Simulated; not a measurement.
Starting structure for Br on the 1x1 (100) surface of monoclinic HfO2 (cut with top plane 2 O), one in a 1x1 cell, started at the site 'bridge O-O (span 5.3 Å)'.

Host crystal: monoclinic HfO2, with a band gap (PBE, scalar-relativistic without spin-orbit coupling).

```xyz
25
Lattice="5.2120 0.0000 0.0000 0.0000 5.3525 0.0000 0.0000 0.0000 28.5000" Properties=species:S:1:pos:R:3 pbc="T T T"
O      0.9709     4.6213     9.5845
O      1.6351     1.9450     9.5845
Hf     0.3801     0.8579    10.6268
Hf     2.2259     3.5341    10.6268
O      3.8514     4.8211    11.3841
O      3.9666     2.1448    11.3841
O      1.2676     2.3508    12.0762
O      1.3384     5.0271    12.0762
Hf     2.8852     0.9369    12.8417
Hf     4.9328     3.6131    12.8417
O      3.4765     2.6859    13.8904
O      4.3415     0.0097    13.8904
O      0.8705     3.6102    14.6096
O      1.7355     0.9340    14.6096
Hf     0.2792     0.0068    15.6583
Hf     2.3268     2.6831    15.6583
O      3.8736     3.9453    16.4238
O      3.9444     1.2691    16.4238
O      1.2454     1.4751    17.1159
O      1.3606     4.1513    17.1159
Hf     2.9861     0.0858    17.8732
Hf     4.8320     2.7620    17.8732
O      3.5769     1.6749    18.9155
O      4.2411     4.3511    18.9155
Br     1.3030     0.3368    20.3755
```

These are PBE (plane waves to 420 eV, PAW) values and carry that method's errors.

Set-up: 25 atoms, 9.3 Å thick at the start under the adsorbate (thin: gaps and levels are the slab's own); mesh 4x4x1; 0.01 eV smearing; dipole correction on; 12 atoms held, the rest relaxed; no symmetry held; spin-polarised, no spin-orbit, no U, no dispersion correction. Held atoms (counted from 1): 1, 2, 3, 4, 5, 6, 7, 8, 9, 10, 11, 12.

Which atoms move most when this structure relaxes, how far, and what energy is gained?

the energy falls by 0.39 eV. The run ends with a moment of 1.0 μB a cell. At the end it is bonded to Hf. In PBE it is, or lies within 0.03 eV of, the lowest of the starts that converged. Moves over a fifth of the largest (Å, atoms counted from 1):

| atom | Δx | Δy | Δz |
|---|---|---|---|
| Br25 | -0.13 | -0.50 | -0.25 |
| O24 | 0.14 | 0.05 | 0.02 |
| Hf21 | -0.04 | 0.04 | 0.13 |

Path of the relaxation:

```csv
step,E − E_final (eV),largest force component (eV/Å)
1,0.389,1.430
2,0.157,0.604
4,0.036,0.417
5,0.010,0.114
7,0.003,0.050
8,0.001,0.055
10,0.000,0.010
11,0.000,0.010
```
